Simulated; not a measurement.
```yaml
crystal:
  lattice:
    - [5.60376, 0.00000, 0.00000]
    - [0.00000, 9.55391, 0.00000]
    - [0.00000, 0.00000, 5.08161]
  atoms:
    - { symbol: Ti, position: [0.57667, 0.36838, 0.28294] }
    - { symbol: Hf, position: [0.55102, 0.88429, 0.31267] }
    - { symbol: Ti, position: [0.92333, 0.36838, 0.78294] }
    - { symbol: Hf, position: [0.94898, 0.88429, 0.81267] }
    - { symbol: Ti, position: [0.42333, 0.13162, 0.78294] }
    - { symbol: Hf, position: [0.44898, 0.61571, 0.81267] }
    - { symbol: Ti, position: [0.07667, 0.13162, 0.28294] }
    - { symbol: Hf, position: [0.05102, 0.61571, 0.31267] }
    - { symbol: O, position: [0.84363, 0.48322, 0.08830] }
    - { symbol: O, position: [0.85974, 0.00076, 0.14670] }
    - { symbol: O, position: [0.65637, 0.48322, 0.58830] }
    - { symbol: O, position: [0.64026, 0.00076, 0.64670] }
    - { symbol: O, position: [0.15637, 0.01678, 0.58830] }
    - { symbol: O, position: [0.14026, 0.49924, 0.64670] }
    - { symbol: O, position: [0.34363, 0.01678, 0.08830] }
    - { symbol: O, position: [0.35974, 0.49924, 0.14670] }
    - { symbol: O, position: [0.37912, 0.23794, 0.44845] }
    - { symbol: O, position: [0.34792, 0.73413, 0.48894] }
    - { symbol: O, position: [0.12088, 0.23794, 0.94845] }
    - { symbol: O, position: [0.15208, 0.73413, 0.98894] }
    - { symbol: O, position: [0.62088, 0.26206, 0.94845] }
    - { symbol: O, position: [0.65208, 0.76587, 0.98894] }
    - { symbol: O, position: [0.87912, 0.26206, 0.44845] }
    - { symbol: O, position: [0.84792, 0.76587, 0.48894] }
```

The numbers are results of PBE (plane waves to 420 eV, PAW), not measurements. Spin–orbit coupling is left out; the runs are not spin-polarised; PBE gaps are too small against experiment. Its k-point mesh 4×2×4, Fermi–Dirac width 0.01 eV.

Task: Give the composition and order of this alloy cell, and its volume, bond lengths and gap.

Result: A 24-atom cell of (Hf,Ti)O2 started in the polar orthorhombic (Pca2_1) structure, site fractions Hf 0.500, Ti 0.500, short-range order +0.50 among the nearest mixed sites of the first mixed sublattice (0 is random, a negative value favours unlike neighbours), space group Pca2_1 at the end, an ordered arrangement that its symmetry holds.
- volume per atom = 11.34 Å³
- Hf–O bonds (within 1.22 times the sum of covalent radii) = 2.229 Å on average, from 2.039 to 2.908 (28)
- O–Ti bonds (within 1.22 times the sum of covalent radii) = 1.990 Å on average, from 1.867 to 2.147 (24)
- check of the structure type = not passed: over a tenth of the atoms count other neighbours than the ideal type within 1.2 times their shortest bond (scaled by covalent radii), so no mixing enthalpy is given
- PBE gap over the mesh and listed points off it = 3.13 eV
